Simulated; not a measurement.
# Worked sum: energy change on adding O to slab B from O2 (gas)

Subject: the energy change on adding O to slab B from O2 (gas). Reaction: cell B + 1/2 O2 (gas) → cell A. Negative: the products are lower in energy.

A: a slab of TiN (rock salt, Fm-3m) cut along (100), 33 atoms, square cell of 6.01 Å (36.1 Å²), symmetry P4mm, 8.6 Å thick under 16 Å of vacuum, in-plane vectors held at the crystal's; planes from bottom to top: Ti4N4 × 3 | Ti3N4 | Ti | O, its two faces unlike (dipole correction applied); added, foreign or displaced atoms, above the top plane: O bound to 1 Ti at 1.64 Å; partly filled levels (a metallic host or states in the gap) with PBE; against B it holds O more, on a cell with eight atoms a plane. Spin state of A with PBE: run without spin.

B: a slab of TiN (rock salt, Fm-3m) cut along (100), 32 atoms, square cell of 6.01 Å (36.1 Å²), symmetry P4/nmm, 6.4 Å thick under 16 Å of vacuum, in-plane vectors held at the crystal's; planes from bottom to top: Ti4N4 × 4; all atoms within 0.5 Å of the crystal's sites, so no reconstruction; partly filled levels (a metallic host or states in the gap) with PBE; spin state with PBE: run without spin.

Method: PAW, neutral cells at 0 K with nuclei at rest, on structures from PBE. The program runs with its default PAW set. Other levels take these structures. The lattices are those relaxed with PBE, so at other levels the solids can be strained, which adds to the spread. Larger cells are relaxed from a start prepared with the learned potential CHGNet, on a coarser mesh till forces fall under 0.03 eV/Å, which some starts already meet. A dispersion term (D3(BJ), or D4 for r2SCAN) was computed beside these levels and is taken off wherever the name lacks it. Cell A has symmetry P4mm and got no random move, so less symmetric positions, which may lie lower, weren't tried.

Total energies of the cells in eV, at zero smearing width. They compare only within one column; the weights balance every element.

```
cell                     atoms  weight        r2SCAN     r2SCAN+D4
-----------------------  -----  ------  ------------  ------------
A: TiN(100) slab with O     33      +1  -46851.42368  -46854.28741
B: TiN(100) slab            32      −1  -46282.18495  -46285.01528
O2 (gas)                     2    −1/2   -1131.96020   -1131.96199
```

r2SCAN: (-46851.42368) − (-46282.18495) − 1/2 × (-1131.96020) = -3.259 eV.

r2SCAN+D4: (-46854.28741) − (-46285.01528) − 1/2 × (-1131.96199) = -3.291 eV.

What follows from the r2SCAN value: Per mole of the reaction as written, -3.259 eV × 96.485 = -314.4 kJ.
